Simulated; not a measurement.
Amorphous Hf$_{27}$O$_{54}$, 81 atoms at 8.70 g/cm³, one PBE-relaxed geometry, zone centre. Methods: PBE, scalar-relativistic without spin-orbit coupling; r2SCAN, scalar-relativistic without spin-orbit coupling; HSE06, scalar-relativistic without spin-orbit coupling. Plane waves to 420 eV (r2SCAN 500 eV); exact exchange is cut at the cell's faces. At PBE the levels at the filled edge of the gap are localised (band-tail or defect states), and the nearest spread-out levels lie 4.0 eV apart at the zone centre. All rungs ran without spin polarisation.

A CHGNet melt-quench gave the starting glass, which DFT then relaxed. O atoms were pushed apart under 1.9 Å during the dynamics, to hinder bonds among them. The hot cell started wider than the set density and was brought back towards it in steps. It is the lowest in DFT energy of 4 quenches. It is a model cell: composition and starting density were chosen by hand, and all elements were melted together. No dispersion term was used. Its density started from a set value of 8.70 and ended at 8.70 g/cm³. Cooling (nominally 240 K/ps over its main leg) ran many orders faster than in experiment, which tends to leave more defects and strain. Values belong to this one cell and scatter from quench to quench. The volume was held where the preparation left it and the shape relaxed, at a PBE pressure of -3.6 GPa (tension). Stress components on the final sampling reach 4.7 GPa. Cycles of charging lowered its energy after that relaxation.

The relaxation ran on the zone centre alone. At PBE the level gap is 3.60 eV on a 2×2×2 Γ-centred mesh, and the spacing at the zone centre alone 3.65 eV.

Problem. What zone-centre spacing does r2SCAN give, roughly?

Solution. 4.11 eV (+0.46 eV against PBE).

Problem. What zone-centre spacing does HSE06 give, roughly?

Solution. 5.25 eV (+1.60 eV against PBE).

The highest filled and the lowest empty state spread over these numbers of atoms (participation numbers): PBE: 4.8 and 13.6; r2SCAN: 5.1 and 13.3; HSE06: 9.8 and 13.8.
